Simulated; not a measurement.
Start of a relaxation of BeTe/ZnSe zinc blende (001) superlattice Be6Zn6Se5Te7 on GaAs, with like interfaces:

```yaml
crystal:
  lattice:
    - [4.06417, 0.00000, 0.00000]
    - [0.00000, 4.06417, 0.00000]
    - [0.00000, 0.00000, 33.90735]
  atoms:
    - { symbol: Be, position: [0.00000, 0.00000, 0.04121] }
    - { symbol: Te, position: [0.50000, 0.00000, 0.08242] }
    - { symbol: Be, position: [0.50000, 0.50000, 0.12362] }
    - { symbol: Te, position: [0.00000, 0.50000, 0.16483] }
    - { symbol: Be, position: [0.00000, 0.00000, 0.20604] }
    - { symbol: Te, position: [0.50000, 0.00000, 0.24725] }
    - { symbol: Be, position: [0.50000, 0.50000, 0.28845] }
    - { symbol: Te, position: [0.00000, 0.50000, 0.32966] }
    - { symbol: Be, position: [0.00000, 0.00000, 0.37087] }
    - { symbol: Te, position: [0.50000, 0.00000, 0.41208] }
    - { symbol: Be, position: [0.50000, 0.50000, 0.45329] }
    - { symbol: Te, position: [0.00000, 0.50000, 0.49449] }
    - { symbol: Zn, position: [0.00000, 0.00000, 0.53620] }
    - { symbol: Se, position: [0.50000, 0.00000, 0.57841] }
    - { symbol: Zn, position: [0.50000, 0.50000, 0.62062] }
    - { symbol: Se, position: [0.00000, 0.50000, 0.66283] }
    - { symbol: Zn, position: [0.00000, 0.00000, 0.70504] }
    - { symbol: Se, position: [0.50000, 0.00000, 0.74725] }
    - { symbol: Zn, position: [0.50000, 0.50000, 0.78946] }
    - { symbol: Se, position: [0.00000, 0.50000, 0.83166] }
    - { symbol: Zn, position: [0.00000, 0.00000, 0.87387] }
    - { symbol: Se, position: [0.50000, 0.00000, 0.91608] }
    - { symbol: Zn, position: [0.50000, 0.50000, 0.95829] }
    - { symbol: Te, position: [0.00000, 0.50000, 0.00000] }
```

Computed with PBE (plane waves to 420 eV, PAW). Scalar-relativistic, without spin–orbit coupling. Its k-point mesh 6×6×1, Fermi–Dirac width 0.01 eV.

Held fixed: cell quantities a, b, angles; free forces relaxed under 0.02 eV/Å.

Task: What does it relax into, and how much energy is released?

Result: The energy falls by 0.348 eV, and the end has space group P-4m2, which the start had and the run cannot lower.

```yaml
crystal:
  lattice:
    - [4.06417, 0.00000, 0.00000]
    - [0.00000, 4.06417, 0.00000]
    - [0.00000, 0.00000, 34.39917]
  atoms:
    - { symbol: Be, position: [0.00000, 0.00000, 0.04369] }
    - { symbol: Te, position: [0.50000, 0.00000, 0.08451] }
    - { symbol: Be, position: [0.50000, 0.50000, 0.12519] }
    - { symbol: Te, position: [0.00000, 0.50000, 0.16588] }
    - { symbol: Be, position: [0.00000, 0.00000, 0.20656] }
    - { symbol: Te, position: [0.50000, 0.00000, 0.24725] }
    - { symbol: Be, position: [0.50000, 0.50000, 0.28793] }
    - { symbol: Te, position: [0.00000, 0.50000, 0.32861] }
    - { symbol: Be, position: [0.00000, 0.00000, 0.36930] }
    - { symbol: Te, position: [0.50000, 0.00000, 0.40999] }
    - { symbol: Be, position: [0.50000, 0.50000, 0.45081] }
    - { symbol: Te, position: [0.00000, 0.50000, 0.49093] }
    - { symbol: Zn, position: [0.00000, 0.00000, 0.53943] }
    - { symbol: Se, position: [0.50000, 0.00000, 0.58102] }
    - { symbol: Zn, position: [0.50000, 0.50000, 0.62267] }
    - { symbol: Se, position: [0.00000, 0.50000, 0.66419] }
    - { symbol: Zn, position: [0.00000, 0.00000, 0.70572] }
    - { symbol: Se, position: [0.50000, 0.00000, 0.74725] }
    - { symbol: Zn, position: [0.50000, 0.50000, 0.78877] }
    - { symbol: Se, position: [0.00000, 0.50000, 0.83031] }
    - { symbol: Zn, position: [0.00000, 0.00000, 0.87182] }
    - { symbol: Se, position: [0.50000, 0.00000, 0.91348] }
    - { symbol: Zn, position: [0.50000, 0.50000, 0.95507] }
    - { symbol: Te, position: [0.00000, 0.50000, 0.00356] }
```
